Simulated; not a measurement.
## ZnF2 under a change: biaxial strain +3.00 %, plane normal [001], relaxed out of plane

Start from ZnF2 in the rutile structure (space group P4_2/mnm, No. 136; a = 4.8011 Å, c = 3.1749 Å). Axes: x, y, z lie along a, b, c of the conventional cell.

It is then changed as follows: tensile biaxial strain of 3.00 % in the plane normal to [001], as in epitaxy on a mismatched substrate; the out-of-plane cell vector and the atoms relax.

Computed with PBE (PAW; 420 eV plane waves; no spin-orbit coupling). k-mesh 7×7×10 (Γ-centred); smearing 0.05 eV (Fermi–Dirac).

The volume per atom grows by 0.436 Å³ to 12.63 Å³ and the space group is still P4_2/mnm (No. 136). The shortest interatomic distance decreases by 0.0113 Å (2.067 Å → 2.055 Å) and the pressure (mean of the normal stresses, compression positive) goes from zero to -1.99 GPa. The band gap grows by 0.02 eV to 3.54 eV and the gap character is still indirect, R → Γ. The smallest direct gap increases by 0.095 eV (3.53 eV → 3.62 eV) and the width of the top valence band shrinks by 0.25 eV to 0.84 eV. The electron mass goes from 0.41 mₑ along c, 0.45 mₑ across (at Γ) to 0.41 mₑ out of plane, 0.46 mₑ in plane (at Γ) and the out-of-plane strain comes out as -2.37 %. The ratio −ε⊥/ε∥ comes out as 0.79.

Effective masses come from finite differences of ±0.01 Å⁻¹. Whether these cells are dynamically stable was not tested.
